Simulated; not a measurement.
Base system: NaOH (space group Cmcm, No. 63; a = 3.404 Å, b = 10.886 Å, c = 3.371 Å; a cell from a computed database, its experimental status unchecked; layered, stacked along the Cartesian y axis). Axes: x, y, z lie along a, b, c of the conventional cell.

It is then changed as follows: a pure shear with ε_xz = ε_zx = 0.0124, atoms relaxed at fixed cell.

Levels (PAW): PBEsol (420 eV, without spin-orbit coupling); HSE06 (420 eV, spin-orbit coupling left out).

The geometry is relaxed with PBEsol.

* **PBEsol band gap**: 2.99 eV

Task: How does going to HSE06 change the band gap?

Result: The band gap increases by 1.84 eV to 4.83 eV.

Single points use the geometry relaxed with PBEsol. The cells carry an imposed strain or load. Whether these cells are dynamically stable was not tested. No dispersion term is included in the PBEsol runs.
